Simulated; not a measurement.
Consider CuI in the zinc blende structure (space group F-43m, No. 216; a = 5.8619 Å). Axes: x, y, z lie along the cube axes.

Structures relaxed with LDA (PAW, no SOC).

Base:

Simulated powder pattern, Mo Kα, λ = 0.71073 Å (kinematic, ideal powder, no thermal factors, no anomalous dispersion; the 10 strongest lines at most, above 2 %, up to 2θ = 40°):

| 2θ (°) | I/Imax (%) | hkl |
|---|---|---|
| 12.05 | 100 | (111) |
| 13.93 | 7.9 | (200) |
| 19.75 | 76 | (220) |
| 23.20 | 52 | (311) |
| 24.25 | 2.5 | (222) |
| 28.07 | 13 | (400) |
| 30.64 | 22 | (331) |
| 31.46 | 3.7 | (420) |
| 34.55 | 27 | (422) |
| 36.72 | 16 | (333) |

One thing is altered: compressive biaxial strain of 0.83 % in the plane normal to [111], as in epitaxy on a mismatched substrate; the out-of-plane cell vector and the atoms relax.

Task: How do the reflections move or split?

Result: 
Simulated powder pattern, Mo Kα, λ = 0.71073 Å (kinematic, ideal powder, no thermal factors, no anomalous dispersion; the 10 strongest lines at most, above 2 %, up to 2θ = 40°):

```tsv
2θ (°)	I/Imax (%)	hkl
11.97	33	(111)
12.14	100	(1 -1 1)
19.71	51	(202)
19.91	50	(2 -2 0)
23.12	19	(311)
23.30	33	(3 -1 1)
23.38	17	(1 -3 1)
28.16	18	(400)
30.90	15	(3 -3 1)
34.73	18	(4 -2 2)
```

The indices refer to the base's conventional cell; one index is shown for lines that coincide. The space group is now R3m (No. 160).

Whether these cells are dynamically stable was not tested. All final runs are without spin polarisation.
